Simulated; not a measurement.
Mg2Ge, response to strain

Base system: Mg2Ge in the anti-fluorite structure (space group Fm-3m, No. 225; a = 6.421 Å). Axes: x, y, z lie along the cube axes.

Strains are applied to the cell and any free atomic positions relax; under biaxial strain the out-of-plane vector relaxes too.

Computed with PBE, PAW, 420 eV (without spin-orbit coupling).

Candidates:
(a) biaxial strain −2.08 %, plane normal [111], relaxed out of plane
(b) biaxial strain −0.42 %, plane normal [111], relaxed out of plane
(c) biaxial strain −2.50 %, plane normal [111], relaxed out of plane
(d) biaxial strain −1.67 %, plane normal [111], relaxed out of plane
(e) biaxial strain −0.83 %, plane normal [111], relaxed out of plane

Notes on the quantities. energy relative to the base: free energy F.

Task: Order them by energy relative to the base, lowest first.

Result: (b) biaxial strain −0.42 %, plane normal [111], relaxed out of plane (+0.3 meV/atom), (e) biaxial strain −0.83 %, plane normal [111], relaxed out of plane (+1.1 meV/atom), (d) biaxial strain −1.67 %, plane normal [111], relaxed out of plane (+4.7 meV/atom), (a) biaxial strain −2.08 %, plane normal [111], relaxed out of plane (+7.4 meV/atom), (c) biaxial strain −2.50 %, plane normal [111], relaxed out of plane (+11 meV/atom)

Whether these cells are dynamically stable was not tested. All final runs are without spin polarisation.
